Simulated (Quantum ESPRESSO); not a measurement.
# Quantum ESPRESSO run on CsI (Pm-3m, 2 atoms in the cell): self-consistent single point

Method of the run: PBEsol, GBRV 1.5 ultrasoft (PBESOL) pseudopotentials (plane waves; Quantum ESPRESSO).

Input as run:

```fortran
&CONTROL
   calculation = 'scf'
   prefix = 'run'
   outdir = './work'
   pseudo_dir = './'
   tprnfor = .true.
   tstress = .true.
/
&SYSTEM
   ibrav = 1
   celldm(1) = 8.6101402444
   nat = 2
   ntyp = 2
   ecutwfc = 40
   ecutrho = 200
   occupations = 'smearing'
   smearing = 'fermi-dirac'
   degauss = 0.000734986
/
&ELECTRONS
   conv_thr = 1.0d-9
   mixing_beta = 0.5
/
ATOMIC_SPECIES
Cs   132.9055  cs_pbesol_v1.uspp.F.UPF
I    126.9045  i_pbesol_v1.uspp.F.UPF
ATOMIC_POSITIONS {crystal}
Cs    0.0000000000    0.0000000000    0.0000000000
I     0.5000000000    0.5000000000    0.5000000000
K_POINTS {automatic}
6 6 6  0 0 0
```

Output (repeated stretches shortened):

```
     G-vector sticks info
     --------------------
     sticks:   dense  smooth     PW     G-vecs:    dense   smooth      PW
     Sum        1185     949    293                30551    21879    3695

     bravais-lattice index     =            1
     lattice parameter (alat)  =       8.6101  a.u.
     unit-cell volume          =     638.3086 (a.u.)^3
     number of atoms/cell      =            2
     number of atomic types    =            2
     number of electrons       =        16.00
     number of Kohn-Sham states=           12
     kinetic-energy cutoff     =      40.0000  Ry
     charge density cutoff     =     200.0000  Ry
     scf convergence threshold =      1.0E-09
     mixing beta               =       0.5000
     number of iterations used =            8  plain     mixing
     Exchange-correlation= SLA  PW   PSX  PSC
                           (   1   4  10   8   0   0   0)

     crystal axes: (cart. coord. in units of alat)
               a(1) = (   1.000000   0.000000   0.000000 )
               a(2) = (   0.000000   1.000000   0.000000 )
               a(3) = (   0.000000   0.000000   1.000000 )

     reciprocal axes: (cart. coord. in units 2 pi/alat)
               b(1) = (  1.000000  0.000000  0.000000 )
               b(2) = (  0.000000  1.000000  0.000000 )
               b(3) = (  0.000000  0.000000  1.000000 )

     ./cs_pbesol_v1.uspp.F.UPF
     Pseudo is Ultrasoft + core correction, Zval =  9.0
     Using radial grid of  905 points,  6 beta functions with:
     Q(r) pseudized with  6 coefficients,  rinner =    1.500   1.500   1.500
                                                       1.500   1.500

     ./i_pbesol_v1.uspp.F.UPF
     Pseudo is Ultrasoft + core correction, Zval =  7.0
     Using radial grid of  893 points,  6 beta functions with:
     Q(r) pseudized with  8 coefficients,  rinner =    1.500   1.500   1.500
                                                       1.500   1.500

     atomic species   valence    mass     pseudopotential
     Cs                9.00   132.90550     Cs( 1.00)
     I                 7.00   126.90450     I ( 1.00)

     48 Sym. Ops., with inversion, found

   Cartesian axes

     site n.     atom                  positions (alat units)
         1        Cs     tau(   1) = (   0.0000000   0.0000000   0.0000000  )
         2        I      tau(   2) = (   0.5000000   0.5000000   0.5000000  )

     number of k points=    20  Fermi-Dirac smearing, width (Ry)=  0.0007
                       cart. coord. in units 2pi/alat
        k(    1) = (   0.0000000   0.0000000   0.0000000), wk =   0.0092593
        k(    2) = (   0.0000000   0.0000000   0.1666667), wk =   0.0555556
        k(    3) = (   0.0000000   0.0000000   0.3333333), wk =   0.0555556
   [... 17 lines left out ...]

     Dense  grid:    30551 G-vectors     FFT dimensions: (  40,  40,  40)

     Smooth grid:    21879 G-vectors     FFT dimensions: (  36,  36,  36)

     Initial potential from superposition of free atoms

     starting charge      15.9622, renormalised to      16.0000

     Self-consistent Calculation

     iteration #  1     ecut=    40.00 Ry     beta= 0.50
     Davidson diagonalization with overlap
     ethr =  1.00E-02,  avg # of iterations =  4.0

     Threshold (ethr) on eigenvalues was too large:
     Diagonalizing with lowered threshold

     Davidson diagonalization with overlap
     ethr =  1.66E-04,  avg # of iterations =  3.6

     total energy              =    -128.24425490 Ry
     estimated scf accuracy    <       0.02512296 Ry

     iteration #  2     ecut=    40.00 Ry     beta= 0.50
     Davidson diagonalization with overlap
     ethr =  1.57E-04,  avg # of iterations =  2.1

     total energy              =    -128.24940209 Ry
     estimated scf accuracy    <       0.00142130 Ry

     iteration #  3     ecut=    40.00 Ry     beta= 0.50
     Davidson diagonalization with overlap
     ethr =  8.88E-06,  avg # of iterations =  4.7

     total energy              =    -128.24958577 Ry
     estimated scf accuracy    <       0.00032332 Ry

   [... 2 blocks of this kind left out ...]

     iteration #  6     ecut=    40.00 Ry     beta= 0.50
     Davidson diagonalization with overlap
     ethr =  3.55E-09,  avg # of iterations =  3.9

     total energy              =    -128.24962461 Ry
     estimated scf accuracy    <       0.00000011 Ry

     iteration #  7     ecut=    40.00 Ry     beta= 0.50
     Davidson diagonalization with overlap
     ethr =  7.10E-10,  avg # of iterations =  2.4

     End of self-consistent calculation

          k = 0.0000 0.0000 0.0000 (  2777 PWs)   bands (ev):

   -17.2788  -7.6406  -3.9555  -3.9555  -3.9555   2.9790   2.9790   2.9790
     6.8011   7.1542   7.1542  10.8475

          k = 0.0000 0.0000 0.1667 (  2737 PWs)   bands (ev):

   -17.2724  -7.6428  -3.9983  -3.9388  -3.9388   2.4878   2.9408   2.9408
     7.3212   7.3880   7.7788  10.7439

   [... 18 blocks of this kind left out ...]

     the Fermi energy is     3.9237 ev

!    total energy              =    -128.24962464 Ry
     estimated scf accuracy    <          5.1E-10 Ry
     smearing contrib. (-TS)   =       0.00000000 Ry
     internal energy E=F+TS    =    -128.24962464 Ry

     The total energy is F=E-TS. E is the sum of the following terms:
     one-electron contribution =      -3.73885126 Ry
     hartree contribution      =       8.06558934 Ry
     xc contribution           =     -78.00203625 Ry
     ewald contribution        =     -54.57432648 Ry

     convergence has been achieved in   7 iterations

     Forces acting on atoms (cartesian axes, Ry/au):

     atom    1 type  1   force =     0.00000000    0.00000000    0.00000000
     atom    2 type  2   force =     0.00000000    0.00000000    0.00000000

     Total force =     0.000000     Total SCF correction =     0.000000

          total   stress  (Ry/bohr**3)                   (kbar)     P=       -4.05
  -0.00002753   0.00000000   0.00000000           -4.05        0.00        0.00
   0.00000000  -0.00002753   0.00000000            0.00       -4.05        0.00
   0.00000000   0.00000000  -0.00002753            0.00        0.00       -4.05

   JOB DONE.
```

The run converged in 7 iterations.

The starting cell has typed, rounded lattice constants, without a prior relaxation at this level. Its lattice was rescaled by up to half a per cent.
